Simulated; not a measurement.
# Response to strain in Ni3Pb2S2

Take Ni3Pb2S2 (space group R-3m, No. 166; non-magnetic) as the base.

```
CELL_PARAMETERS angstrom
      2.77862     1.60424     4.50273
     -2.77862     1.60424     4.50273
      0.00000    -3.20848     4.50273
ATOMIC_POSITIONS crystal
  Ni 0.00000 0.00000 0.50000
  Ni 0.50000 0.00000 0.00000
  Ni 0.00000 0.50000 0.00000
  Pb 0.50000 0.50000 0.50000
  Pb 0.00000 0.00000 0.00000
  S  0.72609 0.72609 0.72609
  S  0.27391 0.27391 0.27391
```

Cartesian axes are those of the cell as printed.

Strains are applied to the cell and any free atomic positions relax.

Level of theory: plane-wave PAW DFT at the PBEsol level (unnamed code 420 eV), without spin-orbit coupling.

Notes on the quantities. energy relative to the base: free energy F.

| change | energy relative to the base | largest internal atomic displacement | space group |
|---|---|---|---|
| base | 0 meV/atom | – | R-3m (No. 166) |
| isotropic strain −0.78 % | +2.2 meV/atom | 0.021 Å | R-3m (No. 166) |
| uniaxial strain ε_xx = −4.05 % | +10 meV/atom | 0.043 Å | C2/m (No. 12) |
| uniaxial strain ε_xx = −3.80 % | +8.9 meV/atom | 0.040 Å | C2/m (No. 12) |
| uniaxial strain ε_xx = −0.76 % | +0.3 meV/atom | – | C2/m (No. 12) |

Whether these cells are dynamically stable was not tested. Starting moments died away, wholly or in part, for the base; another magnetic solution may exist. The final runs are not spin-polarised.
